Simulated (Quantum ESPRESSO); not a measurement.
Density of states of GeS (Pnma, 8 atoms in the cell).

```xyz
8
Lattice="10.8939 0.0000 0.0000 0.0000 3.6410 0.0000 0.0000 0.0000 4.5706" Properties=species:S:1:pos:R:3 pbc="T T T"
Ge     9.5022     0.9102     1.6769
Ge     1.3917     2.7307     2.8937
Ge     6.8387     2.7307     3.9622
Ge     4.0553     0.9102     0.6084
S      7.1337     0.9102     2.3529
S      3.7603     2.7307     2.2177
S      9.2072     2.7307     0.0676
S      1.6867     0.9102     4.5030
```

Method of the run: LDA (PZ), PSlibrary PAW (LDA) pseudopotentials (plane waves; Quantum ESPRESSO).

SCF settings: ecutwfc = 45 Ry; ecutrho = 270 Ry; occupations = smearing; smearing = gaussian; degauss = 0.000734986 Ry; potentials = {Ge: Ge.pz-n-kjpaw_psl.1.0.0.UPF, S: S.pz-n-kjpaw_psl.1.0.0.UPF}; K_POINTS = automatic 2 5 3 0 0 0; conv_thr = 1e-10 Ry; mixing_beta = 0.3. Keys of the DOS step: nscf.calculation = nscf; nscf.verbosity = high; nscf.occupations = tetrahedra; nscf.nbnd = 30; nscf.startingwfc = random; nscf.diago_thr_init = 1e-06; nscf.diagonalization = cg; nscf.K_POINTS = automatic 3 8 5 0 0 0; dos.x.fildos = dos.dat; dos.x.Emin = -15 eV; dos.x.Emax = 30 eV; dos.x.DeltaE = 0.1 eV.

The starting cell comes from a database of computed structures (which also holds hypothetical and non-ambient phases and stackings), without a prior relaxation at this level. Its lattice was rescaled by a random factor within 2.5 % of one.

Total DOS (both spins), as means of the tabulated values in each energy bin; the zero is the program's Fermi level, which here lies just below the conduction band edge (its place within the gap is arbitrary and no sign of doping), and the curve is cut to this window:

```
E (eV) | states/eV/cell
    -7.75 | ####### 1.44
    -7.25 | ##### 1.03
    -6.75 | ### 0.58
    -6.25 |  0.06
    -5.75 | ############ 2.73
    -5.25 | ######################## 5.33
    -4.75 | ########################### 5.86
    -4.25 | ##################### 4.67
    -3.75 | ############################# 6.44
    -3.25 | ###################### 4.88
    -2.75 | ##################### 4.57
    -2.25 | ############################## 6.61
    -1.75 | #################### 4.50
    -1.25 | ##### 1.15
    -0.75 |  0.00
    -0.25 |  0.00
     0.25 | ##### 1.03
     0.75 | ################### 4.14
     1.25 | ######################### 5.41
     1.75 | ########################## 5.79
```

The gap on the k-mesh of the DOS step (3 8 5) is 1.05 eV.
